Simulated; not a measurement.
Si/Si0.75Ge0.25 zinc blende (110) superlattice on Ge (the alloy is one fixed pattern in a 16-atom cell, repeated, and so ordered) (the substrate's cell is 0.3 % off cubic on its mesh, so the two in-plane strains differ), space group P1.

Si/Si0.75Ge0.25 zinc blende (110) superlattice on Ge (the alloy is one fixed pattern in a 16-atom cell, repeated, and so ordered) (the substrate's cell is 0.3 % off cubic on its mesh, so the two in-plane strains differ): a = 8.1553 Å, b = 11.5013 Å, c = 30.6038 Å, α = 90.00°, β = 90.00°, γ = 90.00°

These are PBE (plane waves to 420 eV, PAW) values and carry that method's errors. No spin–orbit coupling; PBE gaps are too small against experiment. Its k-point mesh 4×3×1, Fermi–Dirac width 0.01 eV.

**Question.** List the levels next to the gap at Γ of this cell's own (folded) zone, from the top of the valence band (the table ends after a fixed count of bands, which can cut a degenerate set).

**Answer.** 
```json
[
 {"band": "v4", "E − E_v (eV)": "-0.475"},
 {"band": "v3", "E − E_v (eV)": "-0.466"},
 {"band": "v2", "E − E_v (eV)": "-0.390"},
 {"band": "v1", "E − E_v (eV)": "0.000"},
 {"band": "c1", "E − E_v (eV)": "0.239"},
 {"band": "c2", "E − E_v (eV)": "0.287"},
 {"band": "c3", "E − E_v (eV)": "0.378"},
 {"band": "c4", "E − E_v (eV)": "0.414"}
]
```
